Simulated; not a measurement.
We consider cubic perovskite TlCdF₃, described by PBEsol+SOC (PAW).

Run with plane-wave cutoff 520 eV, 8×8×8 k mesh, Fermi–Dirac smearing 0.01 eV, PAW data made under PBE.

The cell is scaled about its equilibrium volume:

```json
[
 {"V (Å³/atom)": "15.980", "P (GPa)": "4.85", "direct gap at Γ (eV)": "7.092", "smallest gap on the k mesh (eV)": "3.336"},
 {"V (Å³/atom)": "16.320", "P (GPa)": "3.04", "direct gap at Γ (eV)": "6.854", "smallest gap on the k mesh (eV)": "3.392"},
 {"V (Å³/atom)": "16.660", "P (GPa)": "1.43", "direct gap at Γ (eV)": "6.626", "smallest gap on the k mesh (eV)": "3.443"},
 {"V (Å³/atom)": "17.000", "P (GPa)": "0.00", "direct gap at Γ (eV)": "6.409", "smallest gap on the k mesh (eV)": "3.488"},
 {"V (Å³/atom)": "17.340", "P (GPa)": "-1.27", "direct gap at Γ (eV)": "6.201", "smallest gap on the k mesh (eV)": "3.528"},
 {"V (Å³/atom)": "17.680", "P (GPa)": "-2.39", "direct gap at Γ (eV)": "6.002", "smallest gap on the k mesh (eV)": "3.563"},
 {"V (Å³/atom)": "18.020", "P (GPa)": "-3.39", "direct gap at Γ (eV)": "5.811", "smallest gap on the k mesh (eV)": "3.593"}
]
```

The fundamental gap (3.49 eV at the equilibrium volume, with added k points) lies elsewhere than Γ–Γ.

Note: the relaxation could not lower the start's symmetry, so the cell can be a saddle point above a distorted one.
